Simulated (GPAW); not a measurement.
Band structure of MoSe₂ (P6_3/mmc, 6 atoms in the cell).

```yaml
crystal:
  lattice:
    - [3.29468, 0.00000, 0.00000]
    - [-1.64734, 2.85328, 0.00000]
    - [0.00000, 0.00000, 13.43055]
  atoms:
    - { symbol: Mo, position: [0.66667, 0.33333, 0.75000] }
    - { symbol: Mo, position: [0.33333, 0.66667, 0.25000] }
    - { symbol: Se, position: [0.33333, 0.66667, 0.87222] }
    - { symbol: Se, position: [0.66667, 0.33333, 0.12778] }
    - { symbol: Se, position: [0.66667, 0.33333, 0.37222] }
    - { symbol: Se, position: [0.33333, 0.66667, 0.62778] }
```

Method of the run: PBEsol, real-space grid, GPAW PAW datasets PBEsol (made by gpaw-setup) (GPAW).

Settings: mode = fd; h = 0.18 Å; xc = PBEsol; kpts = 3 3 1; mesh shift (steps) = 0 0 0; occupations.name = methfessel-paxton; occupations.width = 0.02 eV; occupations.order = 0; nbands = -6; convergence.bands = -4; symmetry.symmorphic = false; symmetry.tolerance = 0.0005; maxiter = 150; bandpath_npoints = 50.

The starting cell comes from a database of computed structures (which also holds hypothetical and non-ambient phases and stackings), without a prior relaxation at this level. Its lattice was rescaled by a random factor within 2.5 % of one.

Q: Predict the gap along the standard path and the places of the band edges.

A: The gap along the path is 1.03 eV, from Γ to a point between K and Γ; the smallest direct gap on it is 1.36 eV.

Levels in eV from the top of the valence band on the SCF mesh, bands 23 to 30:
| point | 23 | 24 | 25 | 26 | 27 | 28 | 29 | 30 |
|---|---|---|---|---|---|---|---|---|
| Γ | -1.49 | -1.06 | -0.92 | 0.00 | 2.58 | 2.58 | 2.61 | 2.61 |
| M | -1.12 | -1.06 | -1.00 | -0.98 | 1.69 | 1.72 | 1.95 | 2.20 |
| K | -2.34 | -2.34 | -0.32 | -0.19 | 1.17 | 1.17 | 1.94 | 2.73 |
| A | -1.51 | -1.51 | -0.21 | -0.21 | 2.59 | 2.59 | 2.59 | 2.59 |
| L | -1.05 | -1.05 | -1.02 | -1.02 | 1.71 | 1.71 | 2.08 | 2.08 |
| H | -2.42 | -2.42 | -0.26 | -0.26 | 1.17 | 1.17 | 2.30 | 2.30 |
